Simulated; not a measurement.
Defect: interstitial Na in amorphous Si27O54 (a melt-quenched model of 81 atoms), charge state +1. The step: a direct jump of one Na atom; the atom moves 2.57 Å along (-0.22, -0.10, -0.07) of the unit cell; the moving atom starts with neighbours O at 2.35, 2 O at 2.41, O at 2.70, O at 2.74; Si at 2.86 Å and ends with O at 2.23, O at 2.35, O at 2.44, O at 2.57 Å. A PBE band (plane-wave PAW, the Γ point alone, 81 host sites, 27 SCF runs with any check of the saddle's order, static, no finite-size correction) gives a forward barrier of 0.18 eV. The saddle point's order was not checked. The charge state is imposed; whether it is stable for some Fermi level was not computed. Sites that were not tried may lie lower.

Single points at the band's start and saddle point can refine it. Rough cost of one point, in units of the band's mean SCF on the same machine:

| Level | Cost of one point |
|---|---|
| PBE, a 2×2×2 k-point mesh shifted by half a step | about 9 |
| r2SCAN at 500 eV, the Γ point alone | about 4 |
| HSE06, Γ point alone | about 20 |

Question: Which of these move the barrier by more than 0.1 eV, and how far does each move it?

Answer: Not one does. PBE, a 2×2×2 k-point mesh shifted by half a step: 0.00 eV; r2SCAN at 500 eV, the Γ point alone: +0.02 eV; HSE06, Γ point alone: +0.03 eV. Each functional is compared with PBE at the same k-points.

The program is a code for electronic structure.
